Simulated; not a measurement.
A run: LaB6 with a change (biaxial strain −0.96 %, plane normal [001], relaxed out of plane); PBE (plane waves to 420 eV, PAW, spin-orbit coupling left out).

Input:

Input:
```yaml
crystal:
  lattice:
    - [4.1150778828, 0, 0]
    - [0, 4.1150778828, 0]
    - [0, 0, 4.1749093868]
  atoms:
    - { symbol: La, position: [0, 0, 0] }
    - { symbol: B, position: [0.1997885688, 0.5, 0.5] }
    - { symbol: B, position: [0.8002114312, 0.5, 0.5] }
    - { symbol: B, position: [0.5, 0.5, 0.1997885688] }
    - { symbol: B, position: [0.5, 0.5, 0.8002114312] }
    - { symbol: B, position: [0.5, 0.1997885688, 0.5] }
    - { symbol: B, position: [0.5, 0.8002114312, 0.5] }
basis: { ecutwfc: 420, ecutrho_ratio: 4, xc_grid: 2, fft_grid_basis: typed }
kpoints: { mp_grid: { grid: [11, 11, 11] } }
hamiltonian:
  xc: pbe
  dispersion: none
  pseudopotentials: { kind: paw }
scf: { occupations: { method: fermi_dirac, width: 0.05 } }
relax: { f_tol: 0.005, max_steps: 50, cell: { stress_tol: 0.01, fix: [a, b, gamma] } }
output: { forces: true, stress: true }
checkpoint: { write: state.ck, write_every: 1000 }
```

Output (explanatory and most iteration lines left out):

```
Relaxation: its limit of steps is 50 (relax.max_steps)
Pseudopotential: La, paw, valence charge 11
Pseudopotential: B, paw, valence charge 3
Crystal: 7 atoms, lattice volume = 70.697 Å³
Basis set: ecut = 420 eV, 1357 PW (Γ), exchange–correlation on 60×60×60 points (8 copies of the dense FFT grid, shifted against one another)
Bands: 22, of which v1, the nominal top of the filled ones, is band 15 counted from 1 (14 counted from 0)
Symmetry: 16 space group operations
Space group: P4/mmm (ITA 123), of the structure as read, at distance tolerance 4.1e-5 Å
k-points: 126 of 1331
Functional: x = pbe(κ = 0.804, μ = 0.2195149727645171), c = pbe(β = 0.06672455060314922)
SCF iter   1: F=—  HF=-7189.493044 eV  |F-HF|=—  |Δ(HF+E_count)|=         —  Δρ=3.93e-3  dr2=1.12e-2  ethr=1.77e-3  ⟨swp⟩=5.2  Hψ=13152  notcnv=0
SCF iter   2: F=—  HF=-7189.489811 eV  |F-HF|=—  |Δ(HF+E_count)|=   3.23e-3  Δρ=1.75e-3  dr2=2.04e-3  ethr=3.88e-5  ⟨swp⟩=3.0  Hψ=6212  notcnv=0  defer=160
SCF 1 converged in 6 iterations: F = -7189.489303 eV  dr2 = 9.17e-9
relax step   1: F+E_penalty+E_count = -7189.48930285 eV  Δ(F+E_penalty+E_count) = +0.000e0 eV  max|allowed force component| = 6.401e-2 eV/Å  Δτ_max = 0.0000 Å  P = +2.651 GPa  Ω = 70.697 Å³  fix = [a, b, gamma]  reactions: a +4.890, b +4.890 GPa  (6 SCF iters, dr2 threshold 1.00e-7 eV, accepted)
[... steps on the carried basis left out ...]
relax step   3: F+E_penalty+E_count = -7189.49142898 eV  Δ(F+E_penalty+E_count) = -3.164e-5 eV  max|allowed force component| = 4.682e-3 eV/Å  Δτ_max = 0.0001 Å  P = +3.314 GPa  Ω = 70.428 Å³  energy of the carried Pulay correction = +4.348e-4 eV  fix = [a, b, gamma]  reactions: a +4.966, b +4.966 GPa  (4 SCF iters, dr2 threshold 2.16e-8 eV, accepted)
Crystal: 7 atoms, lattice volume = 70.428 Å³
SCF iter   1: F=—  HF=-7189.491022 eV  |F-HF|=—  |Δ(HF+E_count)|=         —  Δρ=1.36e-5  dr2=1.85e-8  ethr=3.17e-8  ⟨swp⟩=4.1  Hψ=21559  notcnv=0
SCF iter   2: F=—  HF=-7189.491035 eV  |F-HF|=—  |Δ(HF+E_count)|=   1.34e-5  Δρ=7.35e-6  dr2=6.36e-9  ethr=6.39e-11  ⟨swp⟩=2.1  Hψ=4609  notcnv=0
SCF 4 converged in 5 iterations: F = -7189.491035 eV  dr2 = 9.80e-13
SCF converged after 5 iterations
Free energy (F): -7189.491035 eV
Internal energy: -7189.485457 eV  (E = F + TS)
E sigma→0 (E₀):  -7189.488246 eV
Entropy (-TS):   -0.005578 eV (-0.797 meV/atom)
Fermi energy:    12.382716 eV
--- Forces (eV/Å), atoms counted from 1 ---
  atom   1  La     0.00000000    -0.00000000     0.00000000
  atom   2  B     -0.00195819     0.00000000     0.00000000
  atom   3  B      0.00195819     0.00000000     0.00000000
  atom   4  B      0.00000000     0.00000000    -0.00489187
  atom   5  B      0.00000000     0.00000000     0.00489187
  atom   6  B      0.00000000    -0.00195819     0.00000000
  atom   7  B      0.00000000     0.00195819     0.00000000
--- Stress (GPa, compression-positive) ---
        4.963974       0.000000       0.000000
        0.000000       4.963974       0.000000
        0.000000       0.000000      -0.006196
  P = ⅓ Tr σ = 3.3073 GPa (33.073 kbar)
--- Relaxed structure (3 steps of the walk, 3 accepted, 1 SCFs on fresh bases) ---
  cell:  # Å, volume = 70.4278 Å³
    - [4.1150778828, 0.0, 0.0]
    - [0.0, 4.1150778828, 0.0]
    - [0.0, 0.0, 4.158992796508577]
  atoms:
    - { symbol: La, position: [-7.998215628855007e-21, -7.527732356569574e-21, 0.0] }
    - { symbol: B, position: [0.19951723055448004, 0.5, 0.5] }
    - { symbol: B, position: [0.8004827694455201, 0.5, 0.5] }
    - { symbol: B, position: [0.5, 0.5, 0.19966503375975914] }
    - { symbol: B, position: [0.5, 0.5, 0.8003349662402409] }
    - { symbol: B, position: [0.5, 0.19951723055448004, 0.5] }
    - { symbol: B, position: [0.5, 0.8004827694455201, 0.5] }
```

Without a gap, meshes like the base's 11×11×11 leave anisotropic stresses uncertain by several tenths of a GPa, and small strain energies with them. Stability against distortions was not tested. The final runs are not spin-polarised. The cell was made from LaB6 (space group Pm-3m, No. 221) by this change: biaxial strain −0.96 %, plane normal [001], relaxed out of plane.
